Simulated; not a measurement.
Starting geometry of a relaxation of a model of amorphous Cu24Ta24, as a machine-learned potential (CHGNet) left it. It is a model cell: composition and starting density were chosen by hand, and all elements were melted together.

```yaml
crystal:
  lattice:
    - [9.02210, 0.00000, 0.00000]
    - [0.00000, 9.02210, 0.00000]
    - [0.00000, 0.00000, 9.02210]
  atoms:
    - { symbol: Cu, position: [0.56724, 0.36246, 0.12778] }
    - { symbol: Cu, position: [0.20322, 0.39891, 0.74253] }
    - { symbol: Cu, position: [0.60144, 0.67277, 0.93889] }
    - { symbol: Cu, position: [0.30054, 0.13527, 0.01432] }
    - { symbol: Cu, position: [0.66718, 0.43815, 0.88948] }
    - { symbol: Cu, position: [0.62096, 0.84783, 0.14534] }
    - { symbol: Cu, position: [0.02606, 0.48886, 0.21990] }
    - { symbol: Cu, position: [0.06093, 0.98262, 0.39542] }
    - { symbol: Cu, position: [0.45107, 0.61923, 0.16492] }
    - { symbol: Cu, position: [0.07227, 0.10267, 0.14073] }
    - { symbol: Cu, position: [0.05630, 0.42217, 0.49627] }
    - { symbol: Cu, position: [0.51643, 0.09109, 0.16004] }
    - { symbol: Cu, position: [0.08273, 0.15774, 0.61324] }
    - { symbol: Cu, position: [0.94503, 0.90807, 0.64397] }
    - { symbol: Cu, position: [0.10542, 0.34434, 0.98596] }
    - { symbol: Cu, position: [0.51000, 0.45601, 0.38260] }
    - { symbol: Cu, position: [0.39888, 0.38205, 0.92102] }
    - { symbol: Cu, position: [0.94595, 0.22541, 0.34570] }
    - { symbol: Cu, position: [0.78600, 0.43538, 0.46776] }
    - { symbol: Cu, position: [0.80230, 0.06402, 0.12921] }
    - { symbol: Cu, position: [0.30062, 0.32759, 0.50638] }
    - { symbol: Cu, position: [0.94401, 0.13555, 0.87884] }
    - { symbol: Cu, position: [0.84331, 0.32727, 0.07640] }
    - { symbol: Cu, position: [0.67807, 0.23073, 0.33362] }
    - { symbol: Ta, position: [0.73326, 0.65152, 0.66187] }
    - { symbol: Ta, position: [0.22150, 0.61699, 0.01056] }
    - { symbol: Ta, position: [0.45070, 0.08837, 0.43618] }
    - { symbol: Ta, position: [0.79671, 0.88318, 0.89361] }
    - { symbol: Ta, position: [0.90993, 0.60029, 0.96055] }
    - { symbol: Ta, position: [0.98751, 0.80955, 0.16579] }
    - { symbol: Ta, position: [0.73896, 0.59404, 0.22426] }
    - { symbol: Ta, position: [0.90271, 0.38275, 0.74170] }
    - { symbol: Ta, position: [0.57713, 0.92572, 0.67018] }
    - { symbol: Ta, position: [0.95066, 0.69309, 0.44183] }
    - { symbol: Ta, position: [0.28677, 0.33251, 0.22045] }
    - { symbol: Ta, position: [0.25567, 0.87397, 0.58100] }
    - { symbol: Ta, position: [0.07981, 0.65531, 0.71415] }
    - { symbol: Ta, position: [0.52354, 0.74706, 0.42428] }
    - { symbol: Ta, position: [0.78506, 0.14305, 0.60286] }
    - { symbol: Ta, position: [0.34166, 0.13359, 0.73766] }
    - { symbol: Ta, position: [0.62938, 0.15486, 0.89675] }
    - { symbol: Ta, position: [0.12338, 0.90619, 0.89670] }
    - { symbol: Ta, position: [0.41966, 0.88087, 0.92478] }
    - { symbol: Ta, position: [0.40464, 0.62126, 0.70684] }
    - { symbol: Ta, position: [0.29166, 0.89376, 0.22038] }
    - { symbol: Ta, position: [0.24253, 0.61677, 0.38102] }
    - { symbol: Ta, position: [0.75846, 0.93153, 0.38596] }
    - { symbol: Ta, position: [0.55912, 0.34160, 0.64092] }
```

Level of theory: PBE, scalar-relativistic without spin-orbit coupling (plane waves to 420 eV, PAW). Sampling: one k-point at (1/4, 1/4, 1/4); Fermi-Dirac width 0.1 eV; no spin polarisation. One k-point is coarse where levels lie close to the Fermi energy, as here: forces can move by some tenths of an eV/Å on a denser mesh. The cell may change its volume and shape.

Bonds are counted up to Cu-Cu 3.06 Å, Cu-Ta 3.58 Å, Ta-Ta 3.34 Å.

What does the relaxation do?

The energy falls by 75 meV/atom in 29 steps, and the largest force component goes from 0.66 to 0.021 eV/Å. The calculation finished and met its thresholds. The volume changes by +0.7 %, to 739.6 Å³ (the energy change holds a step of up to some meV/atom where a fresh plane-wave basis is taken at the new cell). The cell's shape changes far more than its volume: the cube shears and stretches, and its lattice vectors end at (9.772, -0.372, 0.291), (-0.372, 8.999, 0.542) and (0.291, 0.542, 8.466) Å. Stress components of up to 0.1 GPa stay. Mean coordination at one set of cut-offs (metal atoms count anions alone where O, N, F or Cl are present): Cu 11.12 to 11.54, Ta 12.79 to 13.12.

Which 12 atoms move most, and how (Å, apart from the cell's own change and a common shift)?


| atom | dx | dy | dz |
|---|---|---|---|
| Cu2 | -1.20 | -1.34 | 0.36 |
| Cu5 | -1.37 | -0.39 | -0.23 |
| Ta28 | -0.55 | -0.34 | -1.09 |
| Cu17 | -1.20 | 0.00 | -0.09 |
| Cu22 | -0.14 | -1.13 | 0.15 |
| Cu6 | 0.93 | 0.10 | -0.52 |
| Cu4 | 0.85 | 0.27 | 0.43 |
| Ta37 | 0.51 | -0.83 | 0.13 |
| Cu21 | -0.02 | 0.56 | 0.80 |
| Ta25 | -0.60 | -0.26 | -0.66 |
| Cu15 | -0.75 | 0.41 | 0.27 |
| Ta27 | -0.53 | 0.61 | -0.23 |
